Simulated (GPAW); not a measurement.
**How far to go with the plane-wave cutoff: Zn (P-3m1, 2 atoms in the cell)**

```
Zn
1.0
    1.33665    -2.31515     0.00000
    1.33665     2.31515     0.00000
    0.00000     0.00000     4.97475
Zn
2
Direct
  0.33333   0.66667   0.26005
  0.66667   0.33333   0.75000
```

Method of the run: PBE, GPAW PAW datasets PBE (gpaw-data 1.0.1) (plane waves; GPAW).

Base settings: mode = pw; ecut = 800 eV; xc = PBE; kpts = 5 5 3; mesh shift (steps) = 0 0 0; occupations.name = methfessel-paxton; occupations.width = 0.1 eV; occupations.order = 0; nbands = -10; convergence.density = 1e-05 e/electron.

The second cell is the first with its lattice scaled by 0.98.

The mesh stays at the base's, so the ladder's end is converged at best in this setting alone.

Only quantities that move along the ladder and can be compared are tabulated.

The count of work is k-points × plane waves × bands × iterations; it is no time. 

The starting cell has typed, rounded lattice constants, without a prior relaxation at this level. Its lattice was rescaled by up to half a per cent. One atom was moved a little off its site on purpose. Without a gap this mesh is coarse (it stands for a supercell whose shortest vector is 13 Å).

Steps (ecut): 280 eV; 320 eV; 360 eV; 400 eV; 440 eV; 480 eV; 560 eV; 640 eV; 720 eV; 800 eV; 880 eV; 960 eV; 1080 eV; 1200 eV; 1400 eV; 1600 eV; 1920 eV.

### Question
What is the coarsest ecut that holds the free energy within 5 meV/atom of the last step, with all finer ones?

### Answer
560 eV, at 0.18 of the last step's count of work; the step before is off by 6.6 meV/atom.

### Question
What is the coarsest ecut that holds the energy of the compressed cell less the first within 0.2 meV/atom of the last step, with all finer ones?

### Answer
440 eV, at 0.14 of the last step's count of work; the step before is off by 0.98 meV/atom.

### Question
What is the coarsest ecut that holds the forces within 0.005 eV/Å of the last step, with all finer ones?

### Answer
320 eV, at 0.088 of the last step's count of work; the step before is off by 0.010 eV/Å.

```tsv
ecut	free energy less the last step's (meV/atom)	energy of the compressed cell less the first (meV/atom)	pressure (GPa)	largest difference of a force vector from the last step's (eV/Å)	count of work / last
280 eV	266.00	9.67	-5.78	0.010	0.081
320 eV	165.99	9.55	-5.88	0.002	0.088
360 eV	87.68	9.35	-4.42	0.001	0.087
400 eV	40.71	11.25	-2.85	0.000	0.12
440 eV	17.11	10.28	-1.73	0.000	0.14
480 eV	6.56	10.43	-1.08	0.001	0.13
560 eV	0.96	10.27	-0.64	0.001	0.18
640 eV	0.25	10.26	-0.57	0.002	0.22
720 eV	0.15	10.27	-0.56	0.000	0.32
800 eV	0.12	10.28	-0.56	0.001	0.30
880 eV	0.09	10.28	-0.56	0.001	0.35
960 eV	0.07	10.27	-0.56	0.001	0.40
1080 eV	0.06	10.27	-0.56	0.000	0.48
1200 eV	0.04	10.28	-0.55	0.001	0.56
1400 eV	0.02	10.27	-0.56	0.001	0.67
1600 eV	0.01	10.27	-0.55	0.001	0.86
1920 eV	0.00	10.27	-0.56	0.000	1.0
```

The energy difference between the two cells stays within 1 meV/atom of the last step's from 280 eV on, the total only from 560 eV on: much of the error is common to both cells and cancels.

At the lowest cutoff the pressure lies 5.2 GPa under the last step's, the usual sign of Pulay stress in an incomplete plane-wave basis.
